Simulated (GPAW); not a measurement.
**Short convergence ladders for a (111) slab of CaF2 (cut from a parent of space group no. 225; 6 atoms in the cell)**

```yaml
crystal:
  lattice:
    - [3.88011, 0.00000, 0.00000]
    - [1.94005, 3.36027, 0.00000]
    - [0.00000, 0.00000, 18.75210]
  atoms:
    - { symbol: Ca, position: [0.00000, 0.00000, 0.41553] }
    - { symbol: Ca, position: [0.33333, 0.33333, 0.58447] }
    - { symbol: F, position: [0.66667, 0.66667, 0.37329] }
    - { symbol: F, position: [0.33333, 0.33333, 0.45776] }
    - { symbol: F, position: [0.00000, 0.00000, 0.54224] }
    - { symbol: F, position: [0.66667, 0.66667, 0.62671] }
```

Base method: PBE, GPAW PAW datasets PBE (gpaw-data 1.0.1) (plane waves; GPAW).

Base settings: mode = pw; ecut = 950 eV; xc = PBE; kpts = 3 3 1; mesh shift (steps) = 0 0 0; occupations.name = fermi-dirac; occupations.width = 0.02 eV; nbands = -14; convergence.density = 1e-05 e/electron; symmetry.symmorphic = false.

The count of work is k-points × plane waves × bands × iterations; it is no time. 

**The vacuum**

In this ladder: nbands = -8; convergence.bands = -6.

The mesh stays at the base's, so the ladder's end is converged at best in this setting alone.

Only quantities that move along the ladder and can be compared are tabulated; the gap is left out on so coarse a mesh.

| vacuum between outermost atoms (Å) | free energy less the last step's (meV/atom) | largest difference of a force vector from the last step's (eV/Å) | count of work / last |
|---|---|---|---|
| 3.0 | 11.03 | 0.121 | 0.21 |
| 5.0 | 0.04 | 0.001 | 0.28 |
| 7.0 | -0.08 | 0.001 | 0.33 |
| 10.0 | 0.06 | 0.002 | 0.45 |
| 14.0 | 0.07 | 0.002 | 0.61 |
| 30.0 | 0.00 | 0.000 | 1.0 |

Smallest vacuum between outermost atoms (Å) that holds the free energy within 1 meV/atom of the last step, with all finer ones: 5.0, at 0.28 of the last step's count of work; the step before is off by 11 meV/atom.

Smallest vacuum between outermost atoms (Å) that holds the forces within 0.01 eV/Å of the last step, with all finer ones: 5.0, at 0.28 of the last step's count of work; the step before is off by 0.12 eV/Å.

**The k-point mesh**

Moved along: nbands, convergence.bands.

Only quantities that move along the ladder and can be compared are tabulated.

| kpts | free energy less the last step's (meV/atom) | largest difference of a force vector from the last step's (eV/Å) | count of work / last |
|---|---|---|---|
| 2 2 1 | 6.39 | 0.027 | 0.094 |
| 3 3 1 | 0.21 | 0.001 | 0.15 |
| 5 5 1 | -0.04 | 0.000 | 0.31 |
| 7 7 1 | -0.02 | 0.000 | 0.44 |
| 11 11 1 | 0.00 | 0.000 | 1.0 |

Coarsest kpts that holds the forces within 0.01 eV/Å of the last step, with all finer ones: 3 3 1, at 0.15 of the last step's count of work; the step before is off by 0.027 eV/Å.

Coarsest kpts that holds the free energy within 2 meV/atom of the last step, with all finer ones: 3 3 1, at 0.15 of the last step's count of work; the step before is off by 6.4 meV/atom.

**The plane-wave cutoff**

Moved along: nbands, convergence.bands.

The mesh stays at the base's, so the ladder's end is converged at best in this setting alone.

Only quantities that move along the ladder and can be compared are tabulated; the gap is left out on so coarse a mesh.

| ecut | free energy less the last step's (meV/atom) | largest difference of a force vector from the last step's (eV/Å) | count of work / last |
|---|---|---|---|
| 475 eV | 205.33 | 0.039 | 0.13 |
| 570 eV | 93.70 | 0.026 | 0.18 |
| 665 eV | 87.04 | 0.002 | 0.24 |
| 950 eV | 28.04 | 0.001 | 0.29 |
| 1140 eV | 6.69 | 0.000 | 0.50 |
| 1900 eV | 0.00 | 0.000 | 1.0 |

Coarsest ecut that holds the forces within 0.02 eV/Å of the last step, with all finer ones: 665 eV, at 0.24 of the last step's count of work; the step before is off by 0.026 eV/Å.

Coarsest ecut that holds the free energy within 5 meV/atom: not settled: the last two steps still differ by 6.7 meV/atom, over half the tolerance, so the ladder does not show it.

On the base run: the starting cell has typed, rounded lattice constants, without a prior relaxation at this level. The slab is cut from that crystal, and its faces are unrelaxed. Its lattice was rescaled by up to half a per cent. Spin polarisation is off, which suits this stoichiometric, closed-shell ionic slab.
